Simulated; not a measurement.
Cl on the 1x1 (111) surface of fcc Pd, one in a 1x1 cell (a full layer, with Cl atoms only 2.8 Å apart), energies for each (6.7 Å²). Energies are against ½ Cl2(g), without zero-point or thermal terms; each row is named by its start.

Level of theory: PBE (plane waves to 420 eV, PAW).

Slab: 4 Pd atoms, 6.8 Å thick at the start under the adsorbate (thin: gaps and levels are the slab's own); k 12x12x1, smearing 0.1 eV, dipole-corrected; 2 atoms held, the rest relaxed; each run with such symmetry as its start has; no spin, no spin-orbit, no U, no dispersion correction. In the run from the bridge, the outermost Pd layer slid sideways off its fcc stacking along with the Cl, so that row isn't for an ordinary fcc surface.

A negative adsorption energy means that the adsorbate is more stable on the surface than in its reference. Heights count from the host atoms within 0.3 Å of the top one.

```json
[
 {"starting site": "top Pd", "E_ads (eV)": "?", "height (Å)": "2.32", "nearest host atom (Å)": "Pd 2.32", "bonded to": "Pd", "Δ work function (eV)": "0.40", "lateral drift (Å)": "0.0"},
 {"starting site": "hollow Pd-Pd-Pd over Pd at depth 2.3 Å", "E_ads (eV)": "0.16", "height (Å)": "2.17", "nearest host atom (Å)": "Pd 2.70", "bonded to": "3 Pd", "Δ work function (eV)": "0.66", "lateral drift (Å)": "0.0"},
 {"starting site": "hollow Pd-Pd-Pd over Pd at depth 4.5 Å", "E_ads (eV)": "0.12", "height (Å)": "2.11", "nearest host atom (Å)": "Pd 2.66", "bonded to": "3 Pd", "Δ work function (eV)": "0.51", "lateral drift (Å)": "0.0"},
 {"starting site": "bridge Pd-Pd (span 2.8 Å)", "E_ads (eV)": "0.09", "height (Å)": "2.11", "nearest host atom (Å)": "Pd 2.54", "bonded to": "2 Pd", "Δ work function (eV)": "0.49", "lateral drift (Å)": "0.2"}
]
```

Task: Fill in the missing entry.

Result: 
- top Pd, E_ads (eV): -0.12
